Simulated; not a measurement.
Bader charge (e) of the atoms of the slab's upper half, from the top down, for a constructed model of the (110) surface of bcc Nb, a layer of Ti in place of the second plane (bottom of the slab: a bare face, its two planes held).

These are PBE (plane waves to 420 eV, PAW) values and carry that method's errors.

Set-up: 6 atoms, 11.7 Å thick at the start; mesh 14x14x1; 0.1 eV smearing; dipole correction on; 2 atoms held, the rest relaxed; held to the start's symmetry, so lower structures may exist; no spin, no spin-orbit, no U. It is one candidate, not shown to be the stable structure of the face.

```tsv
atom	depth (Å)	Bader charge (e)
Nb6	0.00	-0.42
Ti5	2.17	0.69
Nb4	4.50	-0.27
```
